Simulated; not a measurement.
Input:

Host crystal: monolayer 1H MoS2, with a band gap (PBE, scalar-relativistic without spin-orbit coupling).

End structure of Ni on monolayer 1H MoS2, one in a 3x3 cell, started at the site 'bridge S-S (span 3.2 Å)':

```
CELL_PARAMETERS angstrom
      9.55396     0.00000     0.00000
     -4.77698     8.27397     0.00000
      0.00000     0.00000    22.50000
ATOMIC_POSITIONS crystal
  Mo 0.10997 0.22186 0.49956
  Mo 0.10937 0.55561 0.50002
  Mo 0.10936 0.88751 0.50003
  Mo 0.44439 0.22254 0.50002
  Mo 0.44444 0.55556 0.50000
  Mo 0.44331 0.88852 0.49987
  Mo 0.77628 0.22252 0.50003
  Mo 0.77668 0.55519 0.50032
  Mo 0.77630 0.88752 0.50002
  S  0.22487 0.10700 0.57185
  S  0.22494 0.45168 0.57183
  S  0.22119 0.77745 0.56935
  S  0.55438 0.11066 0.56935
  S  0.55454 0.44411 0.56958
  S  0.55441 0.77743 0.56933
  S  0.88017 0.10698 0.57187
  S  0.88778 0.44413 0.56957
  S  0.88775 0.77738 0.56957
  S  0.22075 0.11111 0.43104
  S  0.22079 0.44339 0.43103
  S  0.22105 0.77741 0.43029
  S  0.55447 0.11081 0.43030
  S  0.55500 0.44432 0.43053
  S  0.55450 0.77740 0.43029
  S  0.88846 0.11113 0.43103
  S  0.88753 0.44434 0.43055
  S  0.88754 0.77694 0.43056
  Ni 0.10997 0.22193 0.61319
```

Set-up: 28 atoms; mesh 2x2x1; 0.01 eV smearing; dipole correction on; 1 atoms held, the rest relaxed; no symmetry held; spin-polarised, no spin-orbit, no U, no dispersion correction. The starting moment vanished. At the end it is bonded to Mo + 3 S. In PBE it is, or lies within 0.03 eV of, the lowest of the starts that converged.

A negative adsorption energy means that the adsorbate is more stable on the surface than in its reference.

Predict the change of the step from the bottom to the top vacuum level, against the clean slab from PBE.

-0.43 eV

What is the computed adsorption energy against an atom of fcc Ni, ferromagnetic (PBE)?

32.9 kcal/mol
